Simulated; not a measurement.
A computed series for ZrC: response to strain

Base system: ZrC in the rock salt structure (space group Fm-3m, No. 225; a = 4.709 Å; relaxed with 0.1 eV smearing). Axes: x, y, z lie along the cube axes.

Strains are applied to the cell and any free atomic positions relax; under biaxial strain the out-of-plane vector relaxes too.

The values are results of DFT with PBE, PAW potentials and a 420 eV plane-wave cutoff, no spin-orbit coupling, not measurements.

Candidates:
(a) biaxial strain +2.08 %, plane normal [111], relaxed out of plane
(b) biaxial strain −2.50 %, plane normal [111], relaxed out of plane
(c) biaxial strain +2.50 %, plane normal [111], relaxed out of plane

Question: Order them by out-of-plane strain, highest first.

Answer: (b) biaxial strain −2.50 %, plane normal [111], relaxed out of plane (+1.43 %), (a) biaxial strain +2.08 %, plane normal [111], relaxed out of plane (-1.17 %), (c) biaxial strain +2.50 %, plane normal [111], relaxed out of plane (-1.40 %)

Whether these cells are dynamically stable was not tested. All final runs are without spin polarisation.
